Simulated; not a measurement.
System: rock-salt ZnO (high-pressure phase). Method: Hartree–Fock (PAW).

Numerical settings: plane-wave cutoff 460 eV, 10×10×10 k mesh, Fermi–Dirac smearing 0.01 eV, scalar-relativistic PAW data made under PBE.

The cell is scaled about its equilibrium volume:

```
V (Å³/atom)  P (GPa)  direct gap at Γ (eV)  smallest gap on the k mesh (eV)
-----------  -------  --------------------  -------------------------------
9.385          10.99                13.448                           12.447
9.632           5.09                13.116                           12.200
9.741           2.72                12.975                           12.094
9.879          -0.08                12.801                           11.959
10.126         -4.60                12.503                           11.723
10.373         -8.57                12.219                           11.498
```

The fundamental gap (11.96 eV at the equilibrium volume, on the SCF mesh) lies elsewhere than Γ–Γ.

Note: the relaxation could not lower the start's symmetry, so the cell can be a saddle point above a distorted one.
